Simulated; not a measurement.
Functionals compared on O on the 1x1 (10-10) surface of wurtzite AlN (cut with top plane Al + N), one in a 2x1 cell, started at the site 'top Al #2', in the program (plane waves, PAW). The structure was relaxed with PBE, which lowered the energy by 2.9 eV and moved an atom by as much as 2.1 Å, so the energies need not be those of O on top of Al; the other rows are single points on it, each with its references at the same level. Cutoff 420 eV (500 eV for r2SCAN). The points keep PBE's geometry, so the relaxation of a polaron and the settling of charge on one site are left out.

Slab: 33 atoms, 8.9 Å thick at the start under the adsorbate (thin: gaps and levels are the slab's own); k 3x4x1, smearing 0.01 eV, dipole-corrected; 16 atoms held, the rest relaxed; held to the start's symmetry, so lower structures may exist; spin-polarised, ending with 2.0 μB a cell; states of another total moment are not compared here and may lie lower; orders that need a larger cell were not tried, no spin-orbit, no U, no dispersion correction. The slab shows no gap on its mesh. These notes are the PBE run's. r2SCAN: The program's check for a lower electronic state was not made. Adsorption energies are against ½ O2(g). A negative adsorption energy means that the adsorbate is more stable on the surface than in its reference.

```csv
functional,adsorption energy (eV)
PBE,-0.20
RPBE,-0.10
r2SCAN,-0.31
```

The program is a quantum-chemistry and plane-wave code.
